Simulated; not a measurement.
Consider this model of liquid or glassy (it is in mid-quench) zirconia (Zr$_{20}$O$_{40}$). The frame is taken from the quench, at a set temperature of 2392 K (mean kinetic temperature of the ramp that ends there 2527 K), run with the CHGNet potential and a short-range wall. O atoms were pushed apart under 1.9 Å during the dynamics, to hinder bonds among them. The volume is set by the preparation, not predicted. It is a model cell: composition and starting density were chosen by hand, and all elements were melted together. The stretch lasted under a few ps.

```xyz
60
Lattice="8.9574 0.0000 0.0000 0.0000 8.9574 0.0000 0.0000 0.0000 8.9574" Properties=species:S:1:pos:R:3 pbc="T T T"
Zr     0.5851     1.6712     5.1897
Zr     7.2419     4.6794     5.8335
Zr     0.7459     4.2872     7.8963
Zr     3.0220     7.2251     0.2845
Zr     2.8359     3.4396     3.2889
Zr     5.1626     0.2623     1.8352
Zr     8.0885     8.6704     3.1381
Zr     2.0901     8.1760     4.3485
Zr     7.2845     6.0332     0.0344
Zr     5.7240     1.4538     4.8493
Zr     0.5696     7.7724     7.5911
Zr     4.4165     4.0815     0.4377
Zr     7.9819     3.1133     2.2037
Zr     7.0035     1.7446     7.9068
Zr     1.0422     5.5165     2.8404
Zr     5.2843     6.1286     2.8552
Zr     1.6342     1.4029     1.0153
Zr     3.3526     5.3368     6.2024
Zr     5.6412     7.7193     6.3518
Zr     3.3176     1.8341     7.2912
O      0.2485     8.2678     5.1302
O      6.2206     4.0088     1.8297
O      7.8977     5.6629     1.8405
O      4.9396     1.6635     3.1474
O      7.5652     3.9735     8.5536
O      6.8201     8.4482     4.7003
O      0.8452     6.6045     0.2891
O      7.2813     7.8756     8.0085
O      8.6084     0.7229     6.9635
O      2.1914     0.3741     6.2046
O      4.5208     7.3087     4.5075
O      6.5706     7.7092     2.0571
O      2.2729     2.7010     8.4922
O      3.9129     7.5706     7.3575
O      8.5224     3.1934     6.4622
O      2.6630     5.1632     8.2550
O      2.8837     5.1419     1.8905
O      0.8970     7.8701     2.7196
O      5.3683     5.4184     6.6848
O      1.8857     3.6268     6.3253
O      5.0846     3.0988     7.8073
O      3.6799     2.4308     5.3259
O      1.4429     1.1314     3.4789
O      0.8775     3.7779     1.3257
O      6.3260     1.2119     0.6105
O      7.9513     1.8237     3.7000
O      1.7062     6.4817     6.5819
O      3.5665     7.6311     2.3575
O      6.9972     5.6591     4.0523
O      0.5498     3.7967     3.9037
O      2.0358     6.2422     4.4288
O      6.4202     3.0100     5.5107
O      8.3673     5.8384     7.0810
O      1.5444     8.7684     8.9058
O      3.5893     2.6037     1.5859
O      5.1038     6.0044     0.4550
O      4.3640     4.5033     4.1846
O      8.5669     1.7900     0.8325
O      5.4078     0.6994     6.8752
O      3.8518     0.2492     0.2477
```

All values below come from PBE, scalar-relativistic without spin-orbit coupling (plane waves to 420 eV, PAW). Sampling: the zone centre alone; Fermi-Dirac width 0.1 eV; no spin polarisation.

Task: What static pressure (without the ions' kinetic part) does the frame have on this sampling and cutoff?

Result: 29.6 kbar

Task: What forces act on the atoms?

Result: 
| atom | Fx | Fy | Fz |
|---|---|---|---|
| Zr1 | -1.00 | 1.83 | 4.95 |
| Zr2 | -0.97 | 2.60 | -1.02 |
| Zr3 | 0.25 | 0.72 | 0.64 |
| Zr4 | 0.77 | -1.33 | -0.34 |
| Zr5 | 3.96 | -1.48 | 1.77 |
| Zr6 | -2.66 | -0.48 | -2.16 |
| Zr7 | 0.23 | -1.55 | 2.06 |
| Zr8 | 2.82 | -0.67 | 1.25 |
| Zr9 | -0.91 | -0.53 | 1.04 |
| Zr10 | -1.13 | -0.27 | 1.20 |
| Zr11 | -3.69 | -0.36 | -5.38 |
| Zr12 | 0.14 | -0.22 | -0.20 |
| Zr13 | -0.63 | 4.54 | -2.34 |
| Zr14 | 1.85 | 1.61 | -1.44 |
| Zr15 | -3.20 | 2.49 | -3.37 |
| Zr16 | 0.41 | -1.64 | 2.32 |
| Zr17 | 0.33 | 2.02 | 1.26 |
| Zr18 | -0.98 | 0.59 | -0.50 |
| Zr19 | -0.37 | -2.57 | 0.67 |
| Zr20 | 3.99 | -2.72 | -5.83 |
| O21 | -0.39 | 1.00 | -2.10 |
| O22 | -2.81 | -0.65 | -0.03 |
| O23 | 2.66 | -0.28 | 0.46 |
| O24 | 0.31 | -0.87 | -0.38 |
| O25 | 0.30 | -0.16 | 0.12 |
| O26 | -1.20 | 2.04 | -0.12 |
| O27 | -0.22 | -1.40 | 0.06 |
| O28 | -0.73 | -0.91 | -0.09 |
| O29 | -0.59 | 1.88 | 0.22 |
| O30 | -0.27 | 1.20 | -0.52 |
| O31 | 0.39 | 0.15 | 1.83 |
| O32 | -0.29 | 1.33 | 0.44 |
| O33 | -3.19 | 0.02 | 3.08 |
| O34 | 0.42 | -1.28 | -0.11 |
| O35 | 1.10 | -0.65 | 0.12 |
| O36 | 3.48 | -0.65 | 0.54 |
| O37 | 0.69 | -0.10 | 1.64 |
| O38 | -0.98 | -1.41 | -1.35 |
| O39 | 1.56 | 1.50 | -0.52 |
| O40 | 1.38 | 0.13 | -0.79 |
| O41 | -1.46 | -0.98 | 1.18 |
| O42 | 0.61 | -1.62 | -0.43 |
| O43 | 2.07 | 1.46 | -2.37 |
| O44 | -0.05 | -0.15 | 1.13 |
| O45 | -0.82 | -0.19 | 1.69 |
| O46 | -1.35 | -2.90 | 0.88 |
| O47 | 0.21 | 0.97 | 1.22 |
| O48 | 1.15 | 0.85 | -1.77 |
| O49 | -0.69 | -0.11 | 1.74 |
| O50 | 1.13 | 0.43 | -0.89 |
| O51 | 0.17 | -3.06 | -1.99 |
| O52 | -0.77 | -0.98 | 0.19 |
| O53 | 0.02 | -0.05 | 0.49 |
| O54 | 0.94 | 1.79 | 1.08 |
| O55 | -1.97 | -0.10 | 1.21 |
| O56 | 0.07 | 0.90 | 1.34 |
| O57 | -1.87 | 0.88 | -1.50 |
| O58 | 1.85 | -2.35 | -0.05 |
| O59 | 0.28 | 0.93 | -1.00 |
| O60 | -0.34 | 0.84 | 0.79 |
(forces in eV/Å)
